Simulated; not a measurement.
Defect calculation: Br on the Te site in zinc-blende CdTe

The numbers are results of PBE, PAW (plane waves to 420 eV), not measurements. Cell: 64 sites, 2×2×2 repeats of a cell of 8 atoms; final energies on a 2×2×2 shifted mesh. Site at the start: the Te site. Finite-size correction: monopole term and site-potential alignment. Dielectric constants: PBE linear response of the host. Host gap at this level: 0.58 eV. These values are not converged in cell size to better than tenths of an eV. PBE underestimates the host's gap, which shifts levels and can delocalise carriers. Spin–orbit coupling is left out, which matters for these heavy elements. Each state is the lowest found from its start.

Charges with a result: +1, 0. Others weren't obtained, and one of them could lie lower, also by skipping a charge.

```json
[
 {"charge": "+1", "moment (μB)": "not spin-polarised", "largest move off a lattice site (Å)": "0.19", "image correction with alignment (eV)": "0.03"},
 {"charge": "0*", "moment (μB)": "quenched", "largest move off a lattice site (Å)": "0.14", "image correction with alignment (eV)": "–"}
]
```

* At this level the carrier isn't localised at the defect: at charge 0 electrons occupy the conduction band. Such a state is shallow or no state of the defect, and this cell gives it no level.

Starting moments that weren't kept: charge 0 began with 1 μB and ended with 0.0.

No usable result was obtained for charge −1.
